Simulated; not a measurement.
Defect calculation: Zn on the Ga site in wurtzite GaN

The numbers are results of PBE, PAW (plane waves to 420 eV), not measurements. Cell: 192 sites, 4×2×3 repeats of a cell of 8 atoms; final energies on a 2×2×2 shifted mesh. Site at the start: the Ga site. Energies of charged states are corrected for periodic images (point charge plus alignment at distant sites). Dielectric constants: PBE linear response of the host. Host gap at this level: 1.71 eV. Finite-size and sampling errors can reach tenths of an eV here. Levels are measured in PBE's own, too narrow, gap. Spin–orbit coupling is left out. Each state is the lowest found from its start.

Charges with a result: +1, 0, −1. Others weren't obtained, and one of them could lie lower, also by skipping a charge.

| charge | moment (μB) | largest move off a lattice site (Å) | image correction with alignment (eV) |
|---|---|---|---|
| +1* | not spin-polarised | 0.06 | – |
| 0* | fractional | 0.07 | – |
| −1 | not spin-polarised | 0.08 | 0.15 |

* At this level the carrier isn't localised at the defect: at charge +1 holes occupy the valence band; at charge 0 holes occupy the valence band. This cell gives such a state no level. PBE tends to spread holes too widely, so this doesn't show that the acceptor is shallow: a localised hole with a deeper level isn't ruled out.

Flagged in the runs: a host whose relaxation on this sampling wasn't shown to rest.
